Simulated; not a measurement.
# A computed series for SnS: pressure series

Take SnS in the GeS type structure (space group Pnma, No. 62; a = 11.184 Å, b = 3.957 Å, c = 4.443 Å; layered, stacked along the Cartesian x axis) as the base.

Cell and atoms are relaxed at each pressure.

Level of theory: r2SCAN+rVV10/PAW, no spin-orbit coupling, earlier PAW set.

Candidates:
(a) pressure 0.9 GPa
(b) pressure −2 GPa
(c) pressure 22.5 GPa

For the base:

- Band gap: 1.02 eV

### Question
Order them by band gap, lowest first.

### Answer
(c) pressure 22.5 GPa (zero), (a) pressure 0.9 GPa (0.92 eV), (b) pressure −2 GPa (1.42 eV)

A case with no gap was solved on a k-mesh chosen for an insulator, which is coarse for it. Load acts through the strain it causes; cell and atoms are relaxed under it. No phonon test of stability was made. Competing high-pressure phases were not computed. The final runs are not spin-polarised. Along this pressure series the structure jumps between pressure 15 GPa and pressure 22.5 GPa; cells beyond that are another form of it.
